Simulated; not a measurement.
Take Al2Cu (space group I4/mcm, No. 140; a = 6.060 Å, c = 4.875 Å) as the base. Axes: x, y, z lie along a, b, c of the conventional cell.

All numbers come from an electronic-structure code, PBE, PAW, cutoff 420 eV, scalar-relativistic without spin-orbit coupling.

Strains are applied to the cell and any free atomic positions relax; under biaxial strain the out-of-plane vector relaxes too.

One change was made to it. Results:

```csv
quantity,base,after
energy relative to the base (free energy F),0 meV/atom,+6.1 meV/atom
"pressure (mean of the normal stresses, compression positive)",0.0 GPa,0.2 GPa
```

Q: Which of these changes matches the shifts?
A. biaxial strain +0.91 %, plane normal [001], relaxed out of plane
B. tensor shear ε_xz = +3.27 %
C. tensor shear ε_xz = −1.42 %

A: B, tensor shear ε_xz = +3.27 %. For comparison, the energy relative to the base in the other runs: biaxial strain +0.91 %, plane normal [001], relaxed out of plane gives +1.5 meV/atom; tensor shear ε_xz = −1.42 % gives +1.3 meV/atom.

A biaxial case was relaxed in a doubled cell and then solved in the primitive one. Without a gap, meshes like the base's 12×12×12 leave anisotropic stresses uncertain by several tenths of a GPa, and small strain energies with them. Whether these cells are dynamically stable was not tested. The final runs are not spin-polarised.
